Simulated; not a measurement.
Take W in the bcc (W type) structure (space group Im-3m, No. 229; a = 3.1838 Å; relaxed with 0.1 eV smearing) as the base. Axes: x, y, z lie along the cube axes.

All numbers come from Kohn–Sham DFT with the PBE functional, run with PAW and 420 eV plane waves, no spin-orbit coupling.

Strains are applied to the cell and any free atomic positions relax; under biaxial strain the out-of-plane vector relaxes too.

One change was made to it. Results:

| quantity | base | after |
|---|---|---|
| energy relative to the base (free energy F) | 0 meV/atom | +36 meV/atom |
| pressure (mean of the normal stresses, compression positive) | 0.0 GPa | 9.8 GPa |
| band gap | zero | zero |

Q: Which change produced these results?
A. biaxial strain +2.00 %, plane normal [001], relaxed out of plane
B. biaxial strain −0.50 %, plane normal [001], relaxed out of plane
C. biaxial strain −2.50 %, plane normal [001], relaxed out of plane
D. biaxial strain −1.00 %, plane normal [001], relaxed out of plane

A: C, biaxial strain −2.50 %, plane normal [001], relaxed out of plane. For comparison, the energy relative to the base in the other runs: biaxial strain −1.00 %, plane normal [001], relaxed out of plane gives +5.7 meV/atom; biaxial strain +2.00 %, plane normal [001], relaxed out of plane gives +21 meV/atom; biaxial strain −0.50 %, plane normal [001], relaxed out of plane gives +1.4 meV/atom.

No phonon test of stability was made. The final runs are not spin-polarised.
